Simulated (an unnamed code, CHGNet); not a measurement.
For TaN (P-62m, No. 189), the machine-learned potential CHGNet 0.3.0 (trained on PBE and PBE+U data) gives:

lattice parameter a: 5.250 Å
lattice parameter c: 2.903 Å

Q: What does HSE06 (unnamed code, plane waves, PAW) give for the same quantities?

A: 
- lattice constant a: 5.188 Å (falls by 1.2 %)
- lattice parameter c: 2.898 Å (decreases by 0.2 %)

Changes are worked out from the printed values.

Unless a cell is named, each level is at its own relaxed cell (CHGNet 0.3.0 11.55, HSE06 11.26 Å³/atom).

Levels without +SOC leave out spin–orbit coupling, which shifts energies and cells of such heavy elements.

The unnamed code's density-functional and Hartree–Fock values are scalar-relativistic unless marked +SOC, with PAW data made under PBE.
